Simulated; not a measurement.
# Converging the k-point mesh at a smearing width of 0.02 eV: Hf (P-3m1, 2 atoms in the cell)

```xyz
2
Lattice="1.6030 -2.7764 0.0000 1.6030 2.7764 0.0000 0.0000 0.0000 5.0752" Properties=species:S:1:pos:R:3 pbc="T T T"
Hf     1.6030     0.9255     1.3188
Hf     1.6030    -0.9255     3.8064
```

Level of theory: PBE (plane waves, PAW).

Base settings: basis.ecutwfc = 420 eV; kpoints.mp_grid.grid = 12 12 7; hamiltonian.xc = pbe; hamiltonian.pseudopotentials = {kind: paw} (the program's default PAW files); scf.occupations.method = fermi_dirac; scf.occupations.width = 0.1 eV.

In this ladder: scf.occupations.width = 0.02 eV.

Only quantities that move along the ladder and can be compared are tabulated.

The count of work is k-points × plane waves × bands × iterations; it is no time. 

The starting cell has typed, rounded lattice constants, without a prior relaxation at this level. Its lattice was rescaled by up to half a per cent. One atom was moved a little off its site on purpose. The program's pressure includes its estimate of the finite-basis (Pulay) stress.

```tsv
kpoints.mp_grid.grid	free energy less the last step's (meV/atom)	pressure (GPa)	largest difference of a force vector from the last step's (eV/Å)	count of work / last
4 4 3	26.75	0.21	0.002	0.0089
5 5 3	3.27	-0.63	0.028	0.012
6 6 4	16.36	0.10	0.050	0.024
7 7 4	-0.38	0.02	0.012	0.024
9 9 5	-1.84	-0.31	0.014	0.043
11 11 6	1.00	0.09	0.011	0.071
13 13 7	0.32	-0.10	0.013	0.11
16 16 9	0.08	-0.15	0.001	0.23
19 19 11	0.01	-0.16	0.002	0.33
23 23 13	-0.24	-0.16	0.002	0.56
28 28 16	0.00	-0.14	0.000	1.0
```

Coarsest kpoints.mp_grid.grid that holds the free energy within 0.5 meV/atom of the last step, with all finer ones: 13 13 7, at 0.11 of the last step's count of work; the step before is off by 1.0 meV/atom.

Coarsest kpoints.mp_grid.grid that holds the pressure within 0.05 GPa of the last step, with all finer ones: 13 13 7, at 0.11 of the last step's count of work; the step before is off by 0.22 GPa.

Coarsest kpoints.mp_grid.grid that holds the forces within 0.01 eV/Å of the last step, with all finer ones: 16 16 9, at 0.23 of the last step's count of work; the step before is off by 0.013 eV/Å.

Keys are those of the program.
